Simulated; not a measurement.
System: YN (model structure, started from the HgO type, Fm-3m, No. 225, 6 atoms in the cell). Method: PBE (plane waves, PAW).

Numerical settings: plane-wave cutoff 520 eV, 12×12×4 k mesh (along the axes of the cell as run), Fermi–Dirac smearing 0.01 eV, scalar-relativistic PAW data made under PBE.

Cell (relaxed at this level):

```cif
data_N3Y3
_chemical_formula_sum 'Y3 N3'
_space_group_name_H-M_alt 'P 1'
_space_group_IT_number 1
_cell_length_a 3.46912
_cell_length_b 3.46912
_cell_length_c 8.49738
_cell_angle_alpha 90.000
_cell_angle_beta 90.000
_cell_angle_gamma 120.000
loop_
_space_group_symop_operation_xyz
  'x, y, z'
loop_
_atom_site_label
_atom_site_type_symbol
_atom_site_fract_x
_atom_site_fract_y
_atom_site_fract_z
_atom_site_occupancy
Y1 Y 0.33333 0.33333 0.50000 1
Y2 Y 0.66667 0.00000 0.83333 1
Y3 Y 0.00000 0.66667 0.16667 1
N1 N 0.33334 0.33334 0.00000 1
N2 N 0.66666 0.00000 0.33333 1
N3 N 0.00000 0.66666 0.66667 1
```

Problem. Give the computed band gap, smallest direct gap on the k points sampled and direct gap at Γ.

Solution. 
* **band gap**: 0.21 eV
* **smallest direct gap on the k points sampled**: 0.61 eV
* **direct gap at Γ**: 3.13 eV

Spin–orbit coupling is not included.

The computed numbers hold no vibrational or temperature effects.

It cost around 19 core-seconds (rough) of CPU time.

A model structure was made by putting elements into a prototype or built by hand; here it ended with the formula and space group of a phase in our tables.
